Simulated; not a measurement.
Consider a (110) superlattice of 13 layers of C and 3 of BN (both in the zinc blende type), in-plane lattice that of BN; the cell holds C26B3N3.

Computed with PBE (plane waves to 420 eV, PAW). Scalar-relativistic, without spin–orbit coupling; PBE gaps are too small against experiment. Its k-point mesh 9×7×1, Fermi–Dirac width 0.01 eV.

Question: Predict its period and gap.

Answer: 
| Item | Value |
|---|---|
| period | 20.26 Å |
| in-plane lattice vector | 2.563 Å |
| strain of bulk C held on this lattice, in plane and along the normal | +1.49 %, then -0.18 % |
| PBE gap of the superlattice over the mesh and listed points off it | 3.59 eV |
